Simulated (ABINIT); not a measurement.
Checking a run of ABINIT on Rb₂LiAlF₆ (Fm-3m, 10 atoms in the cell). The aim is a self-consistent single point with DFT, PBEsol, plane waves, norm-conserving pseudopotentials (PseudoDojo nc-sr-04 PBEsol standard).

Cell that was meant: a = 5.7429 Å, b = 5.7429 Å, c = 5.7429 Å, α = 60.00°, β = 60.00°, γ = 60.00°.

Part of the input:

```
nshiftk 1
shiftk 0 0 0
nstep 80
toldfe 0.001
prtwf 0
prtden 0
enunit 2
```

Output (repeated stretches shortened):

```
 Symmetries : space group Fm -3 m (#225); Bravais cF (face-center cubic)

 -outvars: echo values of preprocessed input variables --------
   [... lines left out ...]
     nproj     2     2     2

12 -116133 1 -1 1944                          pspcod,pspxc,lmax,lloc,mmax
     nproj     2     2     0

12 -116133 2 -1 1876                          pspcod,pspxc,lmax,lloc,mmax
     nproj     2     2     2

12 -116133 2 -1 832                           pspcod,pspxc,lmax,lloc,mmax
     nproj     2     2     1

   6.70897796E+03                                ecore*ucvol(ha*bohr**3)

_setup2: Arith. and geom. avg. npw (full set) are   11753.296   11753.243
--- !BeginCycle
solver: {iscf: 7, nstep: 80, nline: 4, wfoptalg: 0, }
tolerances: {toldfe: 1.00E-03, }
...

     iter   Etot(hartree)      deltaE(h)  residm     vres2
 ETOT  1  -211.09070799954    -2.111E+02 1.716E-01 1.116E+03
 ETOT  2  -211.41823038109    -3.275E-01 6.271E-03 5.025E+02
 ETOT  3  -211.57127180681    -1.530E-01 3.448E-03 4.973E+01
 ETOT  4  -211.57876801616    -7.496E-03 1.148E-03 9.463E-01
 ETOT  5  -211.57891361706    -1.456E-04 1.099E-03 7.507E-02
 ETOT  6  -211.57892084325    -7.226E-06 5.562E-04 5.663E-03
 At SCF step    6, etot is converged :
  for the second time, diff in etot=  7.226E-06 < toldfe=  1.000E-03

 Cartesian components of stress tensor (hartree/bohr^3)
  sigma(1 1)=  2.14774805E-05  sigma(3 2)=  0.00000000E+00
  sigma(2 2)=  2.14774805E-05  sigma(3 1)=  0.00000000E+00
  sigma(3 3)=  2.14774805E-05  sigma(2 1)=  0.00000000E+00

 ----iterations are completed or convergence reached----

 reduced coordinates (array xred) for   10 atoms
       0.749999997812      0.749999997812      0.749999997812
       0.249999997812      0.249999997812      0.249999997812
       0.499999997812      0.499999997812      0.499999997812
      -0.000000002188     -0.000000002188     -0.000000002188
       0.774179996613      0.225819999010      0.225819999010
   [... lines left out ...]
 Fermi (or HOMO) energy (hartree) =   0.20438   Average Vxc (hartree)=  -0.36145
 Fermi (or HOMO) energy (eV) =   5.56146   Average Vxc (eV)=  -9.83566
total_energy        : -2.11578920843250E+02
   [... lines left out ...]
total_energy_eV     : -5.75735523175023E+03
band_energy         : -2.13488496520095E+01
...

-Cartesian components of stress tensor (GPa)         [Pressure= -6.3189E-01 GPa]
- sigma(1 1)=  6.31889187E-01  sigma(3 2)=  0.00000000E+00
- sigma(2 2)=  6.31889187E-01  sigma(3 1)=  0.00000000E+00
- sigma(3 3)=  6.31889187E-01  sigma(2 1)=  0.00000000E+00

 Calculation completed.
```

**Question.** Is this run sound? If not, what is wrong?

**Answer.** The results are close to the sound ones and would serve for rough work. The doubtful point is a convergence threshold that is too loose. A loop that stops early leaves an energy error of second order in the density error, but errors of first order in forces and stress. The run converged in 6 iterations without an error; against the sound input the free energy is nearly the same (within 1 meV/atom), the pressure goes from -0.74 to -0.63 GPa, the largest force goes from 0.093 to 0.109 eV/Å and the gap on the mesh hardly changes (7.397 to 7.398 eV).

An input that runs soundly differs in these lines (not the only fix; some lines may just follow from the change or write a value another way):
```diff
-toldfe 0.001
+tolvrs 1.0e-12
```

With that input, the run converged in 13 iterations: free energy E − TS -5757.36 eV; top of the valence band (on the code's own zero) -0.75 eV; gap on the k-point mesh 7.40 eV; pressure -0.74 GPa; largest force (vector length) 0.093 eV/Å (DFT, PBEsol, plane waves, norm-conserving pseudopotentials (PseudoDojo nc-sr-04 PBEsol standard)).

On the sound input: the starting cell comes from a database of computed structures (which also holds hypothetical and non-ambient phases and stackings), without a prior relaxation at this level. Its lattice was rescaled by a random factor within 2.5 % of one.
